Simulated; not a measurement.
Input and output of a self-consistent single point for a (001) slab of NbC (cut from a parent of space group no. 225; 8 atoms in the cell) (unnamed code)

Method of the run: PBEsol, PAW files made with PBE (plane waves; the unnamed code).

The input file:

Unnamed-code input:
```yaml
# NbC
crystal:
  lattice:
    - [3.187701, 0.000000, 0.000000]
    - [-3.187701, 3.187701, 0.000000]
    - [0.000000, 0.000000, 20.762100]
  atoms:
    - { symbol: C, position_ang: [1.598374, 1.631708, 9.312259] }
    - { symbol: C, position_ang: [0.079517, -0.009225, 7.007894] }
    - { symbol: C, position_ang: [1.526351, 1.588814, 13.749888] }
    - { symbol: C, position_ang: [0.012030, -0.036984, 11.501186] }
    - { symbol: Nb, position_ang: [-0.053209, 0.108834, 9.300590] }
    - { symbol: Nb, position_ang: [1.564983, 1.558846, 6.946106] }
    - { symbol: Nb, position_ang: [-0.014306, 0.001485, 13.804347] }
    - { symbol: Nb, position_ang: [1.661669, 1.531920, 11.426131] }
kpoints:
  mp_grid: { grid: [12, 8, 1] }
hamiltonian:
  xc: pbesol
  pseudopotentials: { paw: { folder: ./paw }, kind: paw }
scf:
  occupations: { method: gaussian, width: 0.02 Ry }
output:
  forces: true
  eigenvalues: true
  stress: true
```

Output, abridged:

```
WARN basis.ecutwfc = 420 eV, the default
WARN dft: RAYON_NUM_THREADS=1 ignored (pool sized by the plan → 1); use --threads N
Pseudopotentials: kind: paw
Pseudopotential: C, paw, valence charge 4
Pseudopotential: Nb, paw, valence charge 13
Crystal: 8 atoms, lattice volume = 210.973 Å³
Basis set: ecut = 420 eV, 4117 PW (Γ), exchange–correlation on 48×64×288 points (8 copies of the dense FFT grid, shifted against one another)
Bands: 42, of which v1, the nominal top of the filled ones, is band 34 counted from 1 (33 counted from 0)
Symmetry: 1 space group operations
Space group: P1 (ITA 1), of the structure as read, at distance tolerance 6.0e-5 Å
k-points: 50 of 96 (time reversal used)
PAW frozen core: C, regenerated for the run's functional, and the local potential with it
PAW frozen core: Nb, regenerated for the run's functional, and the local potential with it
Initial density: superposition of atomic densities (neutral atoms: chi_scale 0, normalization atom)
Initial wavefunctions: pseudopotential atomic-orbital guess
Eigensolver: davidson
Functional: x = pbesol(κ = 0.804, μ = 0.12345679012345678), c = pbesol(β = 0.046)
SCF iter   1: F=—  HF=-18986.599556 eV  |F-HF|=—  |Δ(HF+E_count)|=         —  Δρ=1.37e-1  dr2=7.57e1  ethr=3.10e-3  ⟨swp⟩=7.4  Hψ=10583  notcnv=0
all-band conjugate gradients solve this SCF's bands
preconditioner: auto → LDOS
SCF iter   2: F=—  HF=-18982.020010 eV  |F-HF|=—  |Δ(HF+E_count)|=    4.58e0  Δρ=1.32e-1  dr2=9.92e1  ethr=3.10e-3  ⟨swp⟩=8.5  Hψ=8349  notcnv=0  defer=82
SCF iter   3: F=—  HF=-18970.350750 eV  |F-HF|=—  |Δ(HF+E_count)|=    1.17e1  Δρ=1.84e-2  dr2=1.82e0  ethr=3.10e-3  ⟨swp⟩=5.8  Hψ=7141  notcnv=0  defer=65
SCF iter   4: F=—  HF=-18970.100829 eV  |F-HF|=—  |Δ(HF+E_count)|=   2.50e-1  Δρ=6.87e-3  dr2=2.51e-1  ethr=2.68e-3  ⟨swp⟩=3.7  Hψ=3917  notcnv=0  defer=43
SCF iter   5: F=—  HF=-18970.080901 eV  |F-HF|=—  |Δ(HF+E_count)|=   1.99e-2  Δρ=2.11e-3  dr2=1.72e-2  ethr=3.69e-4  ⟨swp⟩=2.8  Hψ=3839  notcnv=0  defer=42
SCF iter   6: F=—  HF=-18970.076983 eV  |F-HF|=—  |Δ(HF+E_count)|=   3.92e-3  Δρ=5.93e-4  dr2=9.82e-4  ethr=2.53e-5  ⟨swp⟩=2.5  Hψ=3914  notcnv=0  defer=37
SCF iter   7: F=—  HF=-18970.077200 eV  |F-HF|=—  |Δ(HF+E_count)|=   2.18e-4  Δρ=1.82e-4  dr2=1.24e-4  ethr=1.44e-6  ⟨swp⟩=3.3  Hψ=4231  notcnv=0  defer=37
SCF iter   8: F=—  HF=-18970.077192 eV  |F-HF|=—  |Δ(HF+E_count)|=   8.36e-6  Δρ=5.78e-5  dr2=2.88e-5  ethr=1.82e-7  ⟨swp⟩=2.4  Hψ=3494  notcnv=0  defer=37
SCF iter   9: F=—  HF=-18970.077356 eV  |F-HF|=—  |Δ(HF+E_count)|=   1.64e-4  Δρ=1.42e-5  dr2=2.28e-6  ethr=4.24e-8  ⟨swp⟩=2.4  Hψ=3033  notcnv=0  defer=37
SCF iter  10: F=—  HF=-18970.077356 eV  |F-HF|=—  |Δ(HF+E_count)|=   1.77e-7  Δρ=4.20e-6  dr2=1.82e-7  ethr=3.35e-9  ⟨swp⟩=2.5  Hψ=3129  notcnv=0  defer=37
SCF iter  11: F=-18970.077356 eV  HF=-18970.077356 eV  |F-HF|=3.81e-9  |Δ(HF+E_count)|=   2.66e-8  Δρ=2.18e-6  dr2=2.25e-8  ethr=1.47e-10  ⟨swp⟩=17.3  Hψ=12142  notcnv=0
SCF 1 converged in 11 iterations: F = -18970.077356 eV  dr2 = 2.25e-8
SCF converged after 11 iterations
Free energy (F): -18970.077356 eV
Harris-Foulkes:  -18970.077356 eV  (|F-HF|=3.81e-9)
Internal energy: -18969.905322 eV  (E = F + TS)
E sigma→0 (E₀):  -18969.991339 eV
Entropy (-TS):   -0.172035 eV (-21.504 meV/atom)
Fermi energy:    5.890067 eV
--- Per-component energies (eV) ---
  E_band       = -991.888199
  E_kinetic    = 1817.735972
  E_local      = -49380.233241  (includes V_loc(G=0)·N_el)
  E_nonlocal   = 471.857680
  E_hartree    = 23812.518203
  E_xc         = -841.871736
  E_vxc        = -1026.954682  (∫ρ·V_xc dr)
  E_paw        = -12484.739053  (= ΣΔE_a)
  E_vpaw       = -499.303998  (= ΣTr[D̂ρ^β])
  E_aug_tail   = 0.000216  (compensation charges beyond the density's cutoff)
  E_ewald      = 17633.987397
  E_core_change = 0.839240  (= ΣΔE_core)
  E_smearing   = -0.172035  (= −TS)
  E_closure    = -0.000000  (closes the sum)
  Σ components = -18970.077356   (vs F -18970.077356, Δ=0.00e0)
--- Forces (eV/Å), atoms counted from 1 ---
  atom   1  C     -0.36815853     0.31140607    -2.15136864
  atom   2  C     -0.73177757     0.04672298    -1.13327548
  atom   3  C      0.47350192    -0.06876981     1.13579246
  atom   4  C      0.25051561     0.07300362     1.25772333
  atom   5  Nb     1.04398159    -1.48515623    -0.83796047
  atom   6  Nb     0.56525555     0.37827554     3.47504307
  atom   7  Nb    -0.13643698    -0.12893569    -3.37808181
  atom   8  Nb    -1.09685991     0.87345900     1.63210891
  max |Σ_I F_I| component: 2.17e-5 eV/Å
--- Stress (GPa, compression-positive) ---
       -8.689114      -0.293117       0.041442
       -0.293117      -8.596231       0.103564
        0.041442       0.103564      -7.239400
  P = ⅓ Tr σ = -8.1749 GPa (-81.749 kbar)
  The stress holds the Pulay correction. Without it, at fixed plane waves, as pw.x and ABINIT print it: P = -8.2331 GPa
--- Band table (eV; the first three rows and the last of 50) ---
  k-point 0: bands = ["-49.7480", "-49.7334", "-49.6972", "-49.6112", "-26.1787", "-26.0184", "-25.8833", "-25.7511", "-25.7394", "-25.6375", "-25.6220", "-25.5810", "-25.5706", "-25.5649", "-25.5226", "-25.4981", "-7.0303", "-6.1324", "-5.6525", [...]
  k-point 1: bands = ["-49.7410", "-49.7279", "-49.6920", "-49.6103", "-26.1623", "-26.0333", "-25.9123", "-25.7882", "-25.7345", "-25.6844", "-25.6488", "-25.6120", "-25.5810", "-25.5630", "-25.5388", "-25.5010", "-6.7847", "-5.9109", "-5.4383", [...]
  k-point 2: bands = ["-49.7247", "-49.7138", "-49.6779", "-49.6095", "-26.1479", "-26.0992", "-25.9865", "-25.8503", "-25.8244", "-25.7697", "-25.6939", "-25.6469", "-25.5918", "-25.5503", "-25.5436", "-25.5071", "-6.1180", "-5.3222", "-4.8656", [...]
  k-point 49: bands = ["-49.7044", "-49.6919", "-49.6452", "-49.6208", "-26.2727", "-26.2394", "-26.0312", "-26.0149", "-25.8837", "-25.8710", "-25.6575", "-25.6121", "-25.6076", "-25.5602", "-25.5385", "-25.5314", "-4.5773", "-4.4879", "-3.6179", [...]
```

The run converged in 11 iterations.

The starting cell comes from a database of computed structures (which also holds hypothetical and non-ambient phases and stackings), without a prior relaxation at this level. The slab is cut from that crystal, and its faces are unrelaxed. Its atoms were displaced at random. Spin polarisation is off. Forces in this geometry exceed 1 eV/Å.

Cost on one core of a shared machine: roughly 40 s.
